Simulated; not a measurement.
The reference is a 16-atom supercell of SnO in the litharge type structure (space group P4/nmm, No. 129; a = 3.837 Å, c = 4.759 Å; layered, stacked along the Cartesian z axis) at its relaxed geometry.

(Cell as relaxed with PBE-D3(BJ).)

Levels (PAW): PBE-D3(BJ) (420 eV, no SOC); r2SCAN+rVV10 (500 eV, without spin-orbit coupling).

Each level relaxes its own structure.

One thing is altered: a neutral Sn on a O site (antisite), atoms relaxed at fixed cell, starting from a slightly rattled geometry.

```csv
quantity,PBE-D3(BJ),r2SCAN+rVV10
pressure,8.4 GPa,9.2 GPa
largest displacement of a host atom from its site in the perfect cell,0.51 Å,1.08 Å
```

PBE-D3(BJ)'s pressure lies 0.8 GPa below r2SCAN+rVV10's; PBE-D3(BJ)'s largest displacement of a host atom from its site in the perfect cell lies 0.57 Å below r2SCAN+rVV10's. The two relaxations ended in structures of different symmetry: I-4 with PBE-D3(BJ), P1 (no symmetry) with r2SCAN+rVV10. The differences may therefore come from different local minima and not from the functionals alone. Neither level is exact; r2SCAN+rVV10 is the comparison here, not a measurement.

The cell is small, so the values are those of an ordered compound at a high defect concentration; dilute-limit values will differ. The final runs are not spin-polarised.
